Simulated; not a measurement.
Run on fluorite SrF₂ with one atom displaced (I4mm at the start, 3 atoms in the cell): relaxation of the atoms.

Computed with PBE (plane waves, PAW).

The change in words: one atom moved by 0.15 angstrom; relax: default → atoms; relax.f_tol: default → 0.002 eV/Å. Reference geometry:
```
CELL_PARAMETERS angstrom
      0.00000     2.88550     2.88550
      2.88550     0.00000     2.88550
      2.88550     2.88550     0.00000
ATOMIC_POSITIONS crystal
  Sr 0.00000 0.00000 0.00000
  F  0.25000 0.25000 0.25000
  F  0.75000 0.75000 0.75000
```

Reference input (self-consistent single point, DFT, PBE, plane waves, default PAW files): basis.ecutwfc = 420 eV; kpoints.mp_grid.grid = 7 7 7; hamiltonian.xc = pbe; hamiltonian.pseudopotentials = {kind: paw} (the program's default PAW files); scf.occupations.method = fermi_dirac; scf.occupations.width = 0.02 eV. This run's input differs from it in these lines:

```diff
@@ -6,3 +6,3 @@
   atoms:
-    - { symbol: Sr, position: [0.000000, 0.000000, 0.000000] }
+    - { symbol: Sr, position: [0.025992, 0.025992, -0.025992] }
     - { symbol: F, position: [0.250000, 0.250000, 0.250000] }
@@ -18,2 +18,4 @@
   occupations: { method: fermi_dirac, width: 0.02 }
+relax:
+  f_tol: 0.002
 output:
```

Log, with long lists cut:

```
   [... SCF lines of the steps left out ...]
relax step   1: F+E_penalty+E_count = -5167.12898853 eV  Δ(F+E_penalty+E_count) = +0.000e0 eV  max|allowed force component| = 7.072e-1 eV/Å  Δτ_max = 0.0000 Å  (7 SCF iters, dr2 threshold 1.00e-7 eV, accepted)
relax step   2: F+E_penalty+E_count = -5167.17582933 eV  Δ(F+E_penalty+E_count) = -4.684e-2 eV  max|allowed force component| = 2.354e-1 eV/Å  Δτ_max = 0.0664 Å  (5 SCF iters, dr2 threshold 3.13e-5 eV, accepted)
relax step   3: F+E_penalty+E_count = -5167.18177626 eV  Δ(F+E_penalty+E_count) = -5.947e-3 eV  max|allowed force component| = 2.732e-3 eV/Å  Δτ_max = 0.0332 Å  (4 SCF iters, dr2 threshold 3.46e-6 eV, accepted)
relax step   4: F+E_penalty+E_count = -5167.18177762 eV  Δ(F+E_penalty+E_count) = -1.363e-6 eV  max|allowed force component| = 2.891e-3 eV/Å  Δτ_max = 0.0000 Å  (4 SCF iters, accepted)
relax step   5: F+E_penalty+E_count = -5167.18177850 eV  Δ(F+E_penalty+E_count) = -8.833e-7 eV  max|allowed force component| = 2.626e-5 eV/Å  Δτ_max = 0.0004 Å  (4 SCF iters, accepted)
the relaxation is at rest under the 8 symmetry operations that the run kept from its start: a minimum is not shown …
Stability not checked: this state was not tested for a lower state beside it, because too few of the mixer's solves of this state at the end of the SCF gave a …
Free energy (F): -5167.181779 eV
Internal energy: -5167.181779 eV  (E = F + TS)
E sigma→0 (E₀):  -5167.181779 eV
Fermi energy:    6.775939 eV
--- Forces (eV/Å), atoms counted from 1 ---
  atom   1  Sr     0.00000000     0.00000000     0.00002492
  atom   2  F      0.00000000    -0.00000000    -0.00001447
   [... lines left out ...]
  F+E_penalty+E_count = -5167.18177850 eV   max|allowed force component| = 2.626e-5 eV/Å
  atoms:
    - { symbol: Sr, position: [0.008663391270322568, 0.008663391270322568, -0.008663391270322568] }
    - { symbol: F, position: [0.2586643043648387, 0.2586643043648387, 0.24133569563516127] }
    - { symbol: F, position: [0.7586643043648387, 0.7586643043648387, 0.7413356956351613] }
```

The run converged. 

Summary of the result:
- Free energy E − TS (on the zero of these files): -5167.1818 eV
- Top of the valence band (on the code's own zero): 3.22 eV
- Gap on the k-point mesh: 7.05 eV
- Pressure: 3.18 GPa
- Relaxation steps: 5

The starting cell has typed, rounded lattice constants, without a prior relaxation at this level. Its lattice was rescaled by up to half a per cent. For this run, on top of that: one atom moved by 0.15 angstrom. The atoms return to the fluorite arrangement, shifted as a whole. The relaxation keeps the symmetry of its start, so it does not by itself show that this is a minimum. The program's pressure includes its estimate of the finite-basis (Pulay) stress.

Keys are those of the program.
